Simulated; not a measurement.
Cubic perovskite LaAlO₃ (cubic high-temperature phase): PBE at its full settings (plane-wave cutoff 520 eV, 10×10×10 k mesh, Fermi–Dirac smearing 0.01 eV, scalar-relativistic PAW data made under PBE) and at cheaper ones, in a cell of 5 atoms with Γ-centred meshes.

| level and setting | lattice parameter a (Å) | bulk modulus B0 (GPa) |
|---|---|---|
| PBE | 3.812 | 192 |
| PBE (Γ point alone) | ___ | ___ |
| PBE (2×2×2 k mesh) | 3.820 | 192 |
| PBE (4×4×4 k mesh) | 3.813 | 192 |
| PBE (6×6×6 k mesh) | 3.812 | 192 |
| PBE (Fermi-Dirac smearing of 0.3 eV) | 3.813 | 192 |

Task: Estimate the withheld entries.

Result: 
- PBE (Γ point alone), lattice parameter a (Å): 3.989
- PBE (Γ point alone), bulk modulus B0 (GPa): 159

Largest shifts from the full settings: lattice constant a +4.64 % (PBE (Γ point alone)); bulk modulus -17.2 % (PBE (Γ point alone)), against a difference of -10.7 % of the full result from the reference 215 ± 4 GPa (measured, room temperature, not corrected to a static lattice, cubic phase above 14 GPa, extrapolated to zero pressure; as tabulated in Guennou et al. (2011), arXiv:1105.1276).

The full settings aren't shown to be converged themselves.

Caveats: the relaxation could not lower the start's symmetry, so the cell can be a saddle point above a distorted one (PBE, PBE (Γ point alone), PBE (2×2×2 k mesh), PBE (4×4×4 k mesh), PBE (6×6×6 k mesh), PBE (Fermi-Dirac smearing of 0.3 eV)). The program's density-functional and Hartree–Fock values are scalar-relativistic unless marked +SOC, with PAW data made under PBE.

Run with cheap settings on purpose, which may leave them unconverged: PBE (2×2×2 k mesh), PBE (4×4×4 k mesh), PBE (6×6×6 k mesh), PBE (Fermi-Dirac smearing of 0.3 eV), PBE (Γ point alone).
